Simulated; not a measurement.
**The (11-21) surface of hcp Sc in its 1x1 cell, outermost plane spacing 0.79 Å in the ideal cut**

Method: PBE (plane waves to 420 eV, PAW).

Set-up: 14 atoms, 10.3 Å thick at the start (thin: gaps and levels are the slab's own); mesh 8x7x1; 0.1 eV smearing; dipole correction on; all atoms relaxed; symmetry of the start imposed; no spin, no spin-orbit, no U.

```json
{
  "surface energy (mean of both faces)": "1.38 J/m²",
  "surface_energy_before_relaxation": "1.44 J/m²",
  "work_function_of_the_top_face": "3.08 eV",
  "energy_released_by_relaxation": "0.24 eV",
  "cost": "around 13 core-minutes (rough)"
}
```
